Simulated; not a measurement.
N on the O site (rutile GeO2 host)

These are PBE, PAW (plane waves to 420 eV) values and carry that method's errors. The supercell holds 72 host sites (2×2×3 repeats of the unit cell), with a 2×2×2 shifted k-point sampling for the final energies. Site at the start: the O site. Energies of charged states are corrected for periodic images (point charge plus alignment at distant sites). Dielectric constants: PBE linear response of the host. Finite-size and sampling errors can reach tenths of an eV here.  Spin–orbit coupling is left out. Each state is the lowest found from its start.

```
charge                 moment (μB)  largest move off a lattice site (Å)  image correction with alignment (eV)  above the lowest spin state (eV)
------  --------------------------  -----------------------------------  ------------------------------------  --------------------------------
+1*     0 in all, 0.59 on one atom                                 0.03                                     –                              0.00
+1*             not spin-polarised                                 0.03                                     –                              0.21
0                              1.0                                 0.03                                  0.00                              0.00
−1              not spin-polarised                                 0.11                                  0.12                              0.00
```

* At this level the carrier isn't localised at the defect: at charge +1 holes occupy the valence band. Such a state is shallow or no state of the defect, and this cell gives it no level.

Starting moments that weren't kept: charge +1 began with 2 μB and ended with 0.0.

Transition levels above the valence-band maximum: ε(0/−1) = 0.87 eV. On the lower envelope of the bound states, inside the gap: (0/−1) at 0.87 eV.

Flagged in the runs: a host whose relaxation on this sampling wasn't shown to rest, a strain field that reaches the edge of the cell.

All states together cost very roughly 70 core-minutes.
